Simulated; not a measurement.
Functionals compared on the (111)B surface of zinc-blende InP, P-terminated, 2x2 with 3 OH on 4 top atoms (bottom of the slab: 3 H on 4 bottom sites), in the program (plane waves, PAW). The structure was relaxed with PBE; the other rows are single points on it. Cutoff 420 eV (500 eV for r2SCAN).

Model: 41-atom slab, 15.3 Å thick at the start with caps and adatoms, 3x3x1 mesh, Fermi-Dirac 0.025 eV, dipole correction, 8 atoms held, the rest relaxed; no symmetry held; no spin, no spin-orbit, no U. It is one candidate, not shown to be the stable structure of the face. These notes are the PBE run's.

| functional | gap of the slab on its k-mesh (eV) | highest filled level below the top vacuum level (eV) | rough cost of the single point |
|---|---|---|---|
| PBE | 0.69 | 4.53 | – |
| r2SCAN | (withheld) | (withheld) | around 10 core-minutes (rough) |

Question: Some entries are withheld; supply them.

Answer: 
- r2SCAN, gap of the slab on its k-mesh (eV): 1.03
- r2SCAN, highest filled level below the top vacuum level (eV): 4.72

The program is an electronic-structure code.
